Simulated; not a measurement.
A calculation on cubic perovskite CsCdF₃ returned lattice constant a 4.461 Å, cohesive energy 3.66 eV/atom.

Task: Which level of theory produced these numbers?
A. LDA
B. B3LYP (VWN-RPA form)
C. PBEsol
D. PBE

Result: C, PBEsol

The others give: B3LYP (VWN-RPA form) 4.547 Å, 3.28 eV/atom; LDA 4.380 Å, 4.14 eV/atom; PBE 4.554 Å, 3.43 eV/atom.

Unless a cell is named, each level is at its own relaxed cell (B3LYP (VWN-RPA form) 18.80, LDA 16.81, PBE 18.89, PBEsol 17.76 Å³/atom).

Caveats: the relaxation could not lower the start's symmetry, so the cell can be a saddle point above a distorted one (B3LYP (VWN-RPA form), LDA, PBE, PBEsol). The program's density-functional and Hartree–Fock values are scalar-relativistic unless marked +SOC, with PAW data made under PBE.
